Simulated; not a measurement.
Consider a periodic stack without vacuum, zinc-blende BP (1 1 1) on wurtzite GaN (0 0 1) (film strained to the substrate, started from cuts of the bulks and a machine-learned relaxation; slabs Ga6N6 and B5P5, which can lie off the formulas): substrate slab Ga6N6, film B5P5, surface cells [[0, -1], [1, 0]] and [[1, -1], [1, 0]], film strained by +0.1 and +0.1 %, outermost planes N/Ga and B/P as cut, which need not be the usual terminations and can put a slab off its formula. Its start:

```yaml
crystal:
  lattice:
    - [3.21848, 0.00000, 0.00002]
    - [1.60924, 2.78728, 0.04215]
    - [-1.47490, -0.26485, 28.61527]
  atoms:
    - { symbol: Ga, position: [0.66604, 0.77312, 0.05222] }
    - { symbol: Ga, position: [0.37079, 0.43381, 0.14390] }
    - { symbol: N, position: [0.69372, 0.76884, 0.12060] }
    - { symbol: N, position: [0.32548, 0.43940, 0.03152] }
    - { symbol: Ga, position: [0.74484, 0.75120, 0.23494] }
    - { symbol: Ga, position: [0.45876, 0.40389, 0.32553] }
    - { symbol: N, position: [0.78067, 0.73957, 0.30345] }
    - { symbol: N, position: [0.40066, 0.42036, 0.21196] }
    - { symbol: Ga, position: [0.84600, 0.72870, 0.41627] }
    - { symbol: Ga, position: [0.57943, 0.38552, 0.50994] }
    - { symbol: N, position: [0.89854, 0.71874, 0.48487] }
    - { symbol: N, position: [0.50032, 0.39719, 0.39415] }
    - { symbol: B, position: [0.73851, 0.22120, 0.58282] }
    - { symbol: B, position: [0.47743, 0.87041, 0.67579] }
    - { symbol: B, position: [0.20789, 0.52116, 0.76644] }
    - { symbol: B, position: [0.91956, 0.16034, 0.85711] }
    - { symbol: B, position: [0.62708, 0.77930, 0.94772] }
    - { symbol: P, position: [0.42025, 0.88546, 0.60419] }
    - { symbol: P, position: [0.15650, 0.53476, 0.69776] }
    - { symbol: P, position: [0.88571, 0.18537, 0.78870] }
    - { symbol: P, position: [0.59602, 0.82327, 0.87931] }
    - { symbol: P, position: [0.30216, 0.44482, 0.96629] }
```

The start was prepared with a machine-learned potential, and the result is one local minimum, with the in-plane cell held and forces under 0.04 eV/Å; the film can end far from its bulk form.

These are PBE (plane waves to 420 eV, PAW) values and carry that method's errors. Scalar-relativistic, without spin–orbit coupling; the runs are not spin-polarised; PBE gaps are too small against experiment. Its k-point mesh 8×8×1, Fermi–Dirac width 0.05 eV.

Task: Predict the relaxed interface.

Result: interface area: 9.0 Å²
period: 28.84 Å
heights between the nearest atoms of the two slabs at the two interfaces: 2.15 and 1.79 Å
N–P contacts across the interfaces within 1.22 times the sum of covalent radii: 1, mean 1.79 Å
B–Ga contacts across the interfaces within 1.22 times the sum of covalent radii: 1, mean 2.15 Å
two interfaces: unlike, so that offsets are their mean
